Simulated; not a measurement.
Base system: PbTiO3 (space group P4mm, No. 99; a = 3.8604 Å, c = 4.2601 Å). Axes: x, y, z lie along a, b, c of the conventional cell.

Calculations: PBEsol (PAW; 420 eV plane waves; no spin-orbit coupling).

Strains are applied to the cell and any free atomic positions relax; under biaxial strain the out-of-plane vector relaxes too.

One change was made to it. Results:

```csv
quantity,base,after
band gap,1.70 eV,1.71 eV
gap character,"indirect, X → Z","indirect, X → Z"
"pressure (mean of the normal stresses, compression positive)",0.0 kbar,-3.4 kbar
```

Which change produced these results?
A) biaxial strain +4.00 %, plane normal [001], relaxed out of plane
B) uniaxial strain ε_yy = +3.84 %
C) strain tensor (xx, yy, zz, yz, xz, xy) = (−0.79, +1.81, −0.20, −0.76, +1.04, +0.48) %
D) uniaxial strain ε_zz = +0.55 %

D, uniaxial strain ε_zz = +0.55 %. For comparison, the pressure in the other runs: strain tensor (xx, yy, zz, yz, xz, xy) = (−0.79, +1.81, −0.20, −0.76, +1.04, +0.48) % gives -10.3 kbar; biaxial strain +4.00 %, plane normal [001], relaxed out of plane gives -50.4 kbar; uniaxial strain ε_yy = +3.84 % gives -44.8 kbar.

With Pb present, leaving out spin-orbit coupling can change the band edges. Stability against distortions was not tested. All final runs are without spin polarisation. k-point labels follow each cell's own Brillouin zone.
